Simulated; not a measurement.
Starting structure for the (211) surface of tetragonal MoSi2 in its 1x1 cell (cut with top plane Si, bottom plane Si), outermost plane spacing 0.47 Å in the ideal cut.

```xyz
24
Lattice="4.5463 0.0000 0.0000 1.1317 6.3314 0.0000 0.0000 0.0000 27.0000" Properties=species:S:1:pos:R:3 pbc="T T T"
Si     4.5320     2.4442     8.0723
Mo     2.2699     3.6761     8.5466
Si     4.5541     4.9080     9.0209
Si     2.2555     6.1202     9.4876
Mo     3.4081     1.0207     9.9618
Si     1.1460     2.2527    10.4361
Si     3.3938     3.4649    10.9028
Mo     1.1317     4.6968    11.3771
Si     3.4159     5.9287    11.8514
Si     4.5320     0.8096    12.3181
Mo     2.2699     2.0415    12.7924
Si     4.5541     3.2734    13.2667
Si     2.2555     4.4856    13.7333
Mo     4.5398     5.7176    14.2076
Si     1.1460     0.6181    14.6819
Si     3.3938     1.8303    15.1486
Mo     1.1317     3.0622    15.6229
Si     3.4159     4.2942    16.0972
Si     1.1173     5.5064    16.5639
Mo     2.2699     0.4069    17.0382
Si     4.5541     1.6388    17.5124
Si     2.2555     2.8510    17.9791
Mo     4.5398     4.0830    18.4534
Si     2.2777     5.3149    18.9277
```

All values below come from PBE (plane waves to 420 eV, PAW).

Model: 24-atom slab, Mo8Si16, 10.9 Å thick at the start, 9x6x1 mesh, Fermi-Dirac 0.1 eV, dipole correction, all atoms relaxed; held to the start's symmetry, so lower structures may exist; no spin, no spin-orbit, no U.

Q: Which atoms move most when this structure relaxes, how far, and what energy is gained?

A: the energy falls by 0.48 eV. Moves over a fifth of the largest (Å, atoms counted from 1):

| atom | Δx | Δy | Δz |
|---|---|---|---|
| Si1 | -0.04 | 0.17 | 0.12 |
| Si24 | 0.04 | -0.17 | -0.12 |
| Mo2 | -0.07 | 0.00 | 0.13 |
| Mo23 | 0.07 | 0.00 | -0.13 |
| Si3 | -0.02 | 0.04 | 0.04 |
| Si6 | 0.00 | -0.02 | -0.05 |
| Si19 | 0.00 | 0.02 | 0.05 |
| Si22 | 0.02 | -0.04 | -0.04 |
| Si4 | -0.03 | -0.03 | 0.02 |
| Si21 | 0.03 | 0.03 | -0.02 |
| Mo8 | -0.01 | 0.01 | 0.04 |
| Mo17 | 0.01 | -0.01 | -0.04 |

Path of the relaxation:

```json
[
 {"step": "1", "E − E_final (eV)": "0.480", "largest force component (eV/Å)": "1.286"},
 {"step": "2", "E − E_final (eV)": "0.098", "largest force component (eV/Å)": "0.984"},
 {"step": "3", "E − E_final (eV)": "0.017", "largest force component (eV/Å)": "0.266"},
 {"step": "4", "E − E_final (eV)": "0.004", "largest force component (eV/Å)": "0.067"},
 {"step": "6", "E − E_final (eV)": "0.001", "largest force component (eV/Å)": "0.041"},
 {"step": "7", "E − E_final (eV)": "0.000", "largest force component (eV/Å)": "0.011"}
]
```
